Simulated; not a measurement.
Abridged unnamed-code output:

```
Pseudopotential: Y, paw, valence charge 11
Pseudopotential: O, paw, valence charge 6
Pseudopotential: F, paw, valence charge 7
Crystal: 6 atoms, lattice volume = 79.763 Å³
Basis set: ecut = 420 eV, 1539 PW (Γ), exchange–correlation on 54×54×80 points (8 copies of the dense FFT grid, shifted against one another)
Bands: 30, of which v1, the nominal top of the filled ones, is band 24 counted from 1 (23 counted from 0)
Symmetry: 16 space group operations
k-points: 30 of 144
Functional: x = pbe(κ = 0.804, μ = 0.2195149727645171), c = pbe(β = 0.06672455060314922), warm-up for x = pbe(κ = 0.804, μ = 0.2195149727645171) + 0.25 (exact …
SCF iter   1: F=—  HF=-10461.597029 eV  |F-HF|=—  |Δ(HF+E_count)|=         —  Δρ=1.69e-3  dr2=8.81e-4  ethr=1.77e-3  ⟨swp⟩=2.0  Hψ=5581  notcnv=0
SCF iter   2: F=-10461.598164 eV  HF=-10461.597899 eV  |F-HF|=2.65e-4  |Δ(HF+E_count)|=   8.70e-4  Δρ=8.00e-4  dr2=2.07e-4  ethr=1.83e-6  ⟨swp⟩=4.2  Hψ=2383  notcnv=0  defer=23
SCF 1 stopped early in 2 iterations: F = -10461.598164 eV  dr2 = 2.07e-4
Crystal: 6 atoms, lattice volume = 79.763 Å³
Functional: x = pbe(κ = 0.804, μ = 0.2195149727645171) + 0.25 (exact − pbe) at short range (hse, ω = 0.20786987370883472 Å⁻¹), c = pbe(β = 0.06672455060314922); HSE06 as pw.x's `hse` composes it (authors' and Libxc's form: `xc: wpbeh`)
SCF iter   1: F=—  HF=-10466.286969 eV  |F-HF|=—  |Δ(HF+E_count)|=         —  Δρ=9.87e-3  dr2=1.11e-1  ethr=4.32e-6  ⟨swp⟩=6.0  Hψ=4220  notcnv=0
SCF iter   2: F=—  HF=-10466.255654 eV  |F-HF|=—  |Δ(HF+E_count)|=   3.13e-2  Δρ=7.51e-3  dr2=1.99e-2  ethr=4.32e-6  ⟨swp⟩=5.0  Hψ=3789  notcnv=0
SCF 2 stopped early in 8 iterations: F = -10466.269977 eV  dr2 = 2.40e-6
Crystal: 6 atoms, lattice volume = 79.763 Å³
SCF iter   1: F=—  HF=-10466.270098 eV  |F-HF|=—  |Δ(HF+E_count)|=         —  Δρ=1.11e-4  dr2=7.67e-6  ethr=3.46e-7  ⟨swp⟩=4.6  Hψ=2396  notcnv=0
SCF iter   2: F=—  HF=-10466.270096 eV  |F-HF|=—  |Δ(HF+E_count)|=   2.19e-6  Δρ=2.53e-5  dr2=1.83e-7  ethr=2.93e-10  ⟨swp⟩=3.9  Hψ=4015  notcnv=0
SCF 3 converged in 3 iterations: F = -10466.270096 eV  dr2 = 9.00e-8
Free energy (F): -10466.270096 eV
Internal energy: -10466.270096 eV  (E = F + TS)
E sigma→0 (E₀):  -10466.270096 eV
Fermi energy:    10.628760 eV
```

Question: What was computed, and what are the main results?

Answer: YOF, 6 atoms in the cell, with HSE06, PAW, 420 eV (unnamed code; spin-orbit coupling left out). The last SCF converged to F = -10466.270096 eV, or -1744.3783 eV per atom. The total energy compares only with runs of the same code, potentials and settings.

Single points use the geometry relaxed with PBEsol. HSE06 was sampled on its mesh, a few special points and the semilocal edge points, so its gap is an upper bound. The cells carry an imposed strain or load. Whether these cells are dynamically stable was not tested. The cell was made from YOF (space group P4/nmm, No. 129; a cell from a computed database, its experimental status unchecked) by this change: uniaxial strain ε_zz = +1.31 %.
